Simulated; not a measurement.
# AgI: pressure series

Start from AgI in the rock salt structure (space group Fm-3m, No. 225; a = 6.031 Å; a model cell, its experimental status unchecked).

Cell and atoms are relaxed at each pressure.

Method: Kohn–Sham DFT with the PBE-D3(BJ) functional, run with PAW and 420 eV plane waves, without spin-orbit coupling.

```tsv
pressure (GPa)	volume per atom (Å³/atom)
-2	28.930
-1	28.117
0	27.423
0.3	27.237
0.7	27.001
1.5	?
5	25.046
7.5	24.216
10	23.517
```

Question: Fit the third-order Birch–Murnaghan form P(V) = (3B₀/2)[(V₀/V)^(7/3) − (V₀/V)^(5/3)]·[1 + (3/4)(B₀′ − 4)((V₀/V)^(2/3) − 1)] (squares taken in P) to the rows shown and predict the withheld row.

Answer: Least squares on the printed values gives V₀ = 27.426 Å³/atom, B₀ = 43.2 GPa, B₀′ = 5.3; this predicts 26.566 Å³/atom, and the run gives 26.568 Å³/atom, 0.002 higher.

Load acts through the strain it causes; cell and atoms are relaxed under it. Whether these cells are dynamically stable was not tested. Competing high-pressure phases were not computed. The base started in Pnma and relaxed to Fm-3m at this level. This is not the structure that AgI has at room temperature and ambient pressure.
